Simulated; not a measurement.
```xyz
32
Lattice="-6.1632 6.1637 6.1641 6.1632 -6.1620 6.1624 6.1641 6.1628 -6.1624" Properties=species:S:1:pos:R:3 pbc="T T T"
Pb     6.1675     3.0856    -3.0821
Pb     6.1673     0.0043     0.0001
Pb     6.1599    -3.0847     3.0877
Pb     3.0851     6.1717    -3.0804
Sn    -0.0051     0.0039     0.0002
Pb     3.0791     3.0854     0.0074
Pb     3.0790     0.0038     3.0872
Sn     6.1678     3.0867     3.0821
Sn     3.0854    -3.0762     6.1712
Sn    -0.0046     6.1587     0.0010
Sn    -0.0041     3.0779     3.0738
Pb     3.0851     6.1608     3.0821
Sn     0.0040    -0.0032     6.1634
Pb     3.0854     3.0795     6.1573
Pb    -3.0843     6.1547     3.0768
Pb    -3.0847     3.0791     6.1575
Se     3.0825    -0.0364     6.1634
Se    -3.0815     3.0819     3.0443
Se     3.0827     6.1630     0.0009
Se     0.0001     3.0444     6.1262
Se     3.0822     3.0823     3.0814
Se    -0.0001    -0.0358     9.2449
Se     0.0004     9.2453    -0.0355
Se     3.0437     0.0002     0.0000
Se     0.0002     6.1258     3.0443
Se     3.0818    -3.0809     3.1192
Se     9.2840     0.0381     0.0002
Se    -0.0365     3.0818     0.0374
Se     3.0822     3.0814    -3.0816
Se    -0.0001     0.0373     3.0811
Se     6.2010     3.1194     0.0380
Se     6.1636     0.0384     3.1194
```

The mixing enthalpy is taken against the end members in the rock salt type (which need not be the stable form of SnSe), relaxed in the same cell and mesh, with SnSe held in the symmetric form, which may not be a minimum.

These are PBE (plane waves to 420 eV, PAW) values and carry that method's errors. No spin–orbit coupling; with elements this heavy it can move edges by tenths of an eV. Its k-point mesh 3×3×3, Fermi–Dirac width 0.01 eV.

Give the composition and order of this alloy cell, and its volume, bond lengths, mixing enthalpy and gap.

A 32-atom cell of (Pb,Sn)Se started in the rock salt structure, site fractions Pb 0.625, Sn 0.375, short-range order -0.11 among the nearest mixed sites (0 is random, a negative value favours unlike neighbours), space group P1 at the end.
The volume per atom comes out as 29.27 Å³, the Pb–Se bonds is 3.094 Å on average, from 3.073 to 3.126 (60) and the Se–Sn bonds is 3.061 Å on average, from 3.035 to 3.087 (36). The mixing enthalpy per site of the mixed sublattice comes out as 8 meV. The departure of the mean lattice parameter from Vegard's line comes out as under 0.15 %, inside the noise of the relaxations and the PBE gap over the mesh and listed points off it comes out as closed or nearly so.
